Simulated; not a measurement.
## Bi2Te2Se (R-3m, No. 166, 5 atoms in the cell; start mp-29666): band gap by level of theory

No measured value is used here.

```csv
level (code),value (eV),cell (Å³/atom)
PBEsol,0.03,31.71
dielectric-dependent PBEsol hybrid,0.07,31.75
r²SCAN0,1.07,31.75
```

Computed values are for a static lattice. No level here has spin–orbit coupling. In Bi2Te2Se, a topological insulator, it inverts the bands at Γ, so none of these gaps stands for the real material's. The dielectric-dependent PBEsol hybrid took an exact-exchange fraction of 0.023 (1/ε∞ as computed). All three gaps are read on the k mesh of the run alone (PBEsol 10×10×10, the hybrids 6×6×6) and can be too large. PBEsol: the relaxation could not lower the start's symmetry, so the cell can be a saddle point above a distorted one. Values are at the PBE-D3(BJ) cell; PBEsol at the level's own relaxed cell. Cutoffs and k meshes differ between the levels. The program's density-functional and Hartree–Fock values are scalar-relativistic unless marked +SOC, with PAW data made under PBE.

A start named mp-… is a Materials Project structure, which need not be a measured phase.

The program is a code for electronic structure.
